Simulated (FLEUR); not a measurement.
Troubleshooting FLEUR: a failed run on LuPd (Pm-3m, 2 atoms in the cell). The aim is a self-consistent single point with DFT, LDA (Vosko-Wilk-Nusair), all-electron FLAPW (FLEUR), scalar-relativistic valence.

Cell that was meant: a = 3.3631 Å, b = 3.3631 Å, c = 3.3631 Å, α = 90.00°, β = 90.00°, γ = 90.00°.

Part of the input:

```xml
   </comment>
   <calculationSetup>
      <cutoffs Kmax="3.9" Gmax="11.7" GmaxXC="11.7" numbands="0"/>
      <scfLoop itmax="9" minDistance="0.00001" maxIterBroyd="25" imix="Anderson" alpha="0.05" precondParam="0.0" spinf="2.0"/>
      <coreElectrons ctail="T" frcor="F" kcrel="0" coretail_lmax="0"/>
      <xcFunctional name="vwn" relativisticCorrections="F"/>
      <magnetism jspins="1"/>
```

Log, with long lists cut:

```
 Iteration:     1   Distance:      12.16907186 me/bohr^3
 Iteration:     2   Distance:      10.13343119 me/bohr^3
 Iteration:     3   Distance:       4.51755861 me/bohr^3
 Iteration:     4   Distance:       3.13796845 me/bohr^3
 Iteration:     5   Distance:       2.57301710 me/bohr^3
 Iteration:     6   Distance:       0.96380411 me/bohr^3
 Iteration:     7   Distance:       1.70136499 me/bohr^3
 Iteration:     8   Distance:       0.15322258 me/bohr^3
 Iteration:     9   Distance:       0.28260606 me/bohr^3
 Run finished successfully
 Stop message:
   all done

[file out, last iteration]
             iter=      9
[...]
          total density-effective poten   -3.3417072696E+04
          total charge density-energy d   -4.3291434902E+02
 Updated energy parameters for spin:           1
[...]
 fermi energy and band-weighting factors:

[...]
FERMIE:
   [... lines left out ...]
          first approx. to ef    (T=0)  :   0.379911 htr   (energy of the highest occ. eigenvalue)
FERHIS:  Fermi-Energy by histogram:
          bandgap                     :   0.015474 htr
          charge neutrality (T=0)     :   0.093750    (zero if the highest occ. eigenvalue is "entirely" occupied)
     EF_NEWTON:  Adjust Fermi-Energy by Newton-Method.
 Direct bandgap for spin            1 :    2.7526759396987344E-002  Htr
   [... lines left out ...]
 ---->    (input%tkb*entropy) TS=              0.0011529887 htr
 ---->    free energy=                    -19614.7791856148 htr
      extrapolation for T->0
 ---->    total electron energy=          -19614.7786091205 htr
 ***** TOTAL FORCES ON ATOMS *****
 TOTAL FORCE FOR ATOM TYPE=  1  X=  3.178   Y=  3.178   Z=  3.178
                       FX_TOT= 0.000000 FY_TOT= 0.000000 FZ_TOT= 0.000000
 TOTAL FORCE FOR ATOM TYPE=  2  X=  0.000   Y=  0.000   Z=  0.000
                       FX_TOT= 0.000000 FY_TOT= 0.000000 FZ_TOT= 0.000000
No new postions, force convergence required= 0.00001; max force distance= 0.00000
---->    distance of charge densities for spin  1                 it=    9:     0.282606 me/bohr**3
GENERALIZED ANDERSON MIXING: alpha=   0.05000 History-length=8
     ******* it=  9  is completed********
```

**Question.** Diagnose the run.

**Answer.** The fault is an iteration limit that is too low. The loop is cut before its threshold is met, so whatever is printed at the end is not self-consistent. To fix it, raise the limit. The run ended unconverged after 9 iterations.

The sound input it was made from differs as follows (other fixes are possible):
```diff
-      <scfLoop itmax="9" minDistance="0.00001" maxIterBroyd="25" imix="Anderson" alpha="0.05" precondParam="0.0" spinf="2.0"/>
+      <scfLoop itmax="100" minDistance="0.00001" maxIterBroyd="25" imix="Anderson" alpha="0.05" precondParam="0.0" spinf="2.0"/>
```

With that input, the run converged in 17 iterations: free energy E − TS -533745.3327 eV; Fermi level (on the code's own zero) 10.48 eV (DFT, LDA (Vosko-Wilk-Nusair), all-electron FLAPW (FLEUR), scalar-relativistic valence).

On the sound input: the starting cell comes from a database of published, mostly measured structures (it also holds non-ambient and calculated ones), without a prior relaxation at this level. Its lattice was rescaled by a random factor within 2.5 % of one. Spin-orbit coupling is off. Spin polarisation is off. Values depend on the basis (sphere radii, cutoffs, local orbitals), which need not be converged. The log's line on a gap gives a spacing of levels on this mesh, which the program prints for metals too.
